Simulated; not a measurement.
What a tighter setting buys: kpoints.mp_grid.grid, TiO2 (P1, 6 atoms in the cell)

```
TiO2
1.0
    4.59984     0.00000     0.00000
    0.00000     4.59984     0.00000
    0.00000     0.00000     2.95921
Ti O
2 4
Direct
  0.49504   0.50218   0.99737
  0.00568   0.00213   0.49290
  0.69168   0.69786   0.50280
  0.29800   0.30282   0.50663
  0.81142   0.19423   0.00721
  0.19818   0.80078   0.99308
```

Method: HSE06, default PAW files made with PBE (plane waves).

Base settings: basis.ecutwfc = 420 eV; kpoints.mp_grid.grid = 3 3 5; hamiltonian.xc = hse06; hamiltonian.pseudopotentials = {kind: paw} (the program's default PAW files); scf.occupations.method = fixed.

Misses are taken against the tightest run, 4 4 5, which need not be fully converged itself. The energy is the free energy per atom.

Core times come from one kind of shared machine and are given to one figure; runs under 30 s give none.

The starting cell comes from a database of computed structures (which also holds hypothetical and non-ambient phases and stackings), without a prior relaxation at this level. Its atoms were displaced at random from the sites of space group no. 136. In the base run, with a pressure of about -3 GPa the cell is away from its equilibrium volume at this level.

The runs (kpoints.mp_grid.grid): 2 2 4 | 3 3 4 | 3 3 5 | 4 4 5.

Which is the coarsest setting among those run that, with all tighter ones, holds the energy within 2 meV/atom of the reference, and what does it save?

3 3 4, off by 1.4 meV/atom; its saving against the reference is no more than about a factor of 2 in time.

Which is the coarsest setting among those run that, with all tighter ones, holds the energy within 1 meV/atom of the reference, and what does it save?

3 3 5, off by 0.22 meV/atom; its saving against the reference is no more than about a factor of 2 in time.

What does the step from 2 2 4 to 3 3 5 buy?

It takes the miss in the energy from 7.3 to 0.22 meV/atom, for roughly 3 times the time.

```csv
kpoints.mp_grid.grid,energy less reference (meV/atom),largest difference in the force on any atom (eV/Å),core time / reference (rough)
2 2 4,7.28,0.042,0.2
3 3 4,1.44,0.009,0.5
3 3 5,0.22,0.003,0.6
4 4 5,0.00,0.000,1
```

Keys are those of the program.
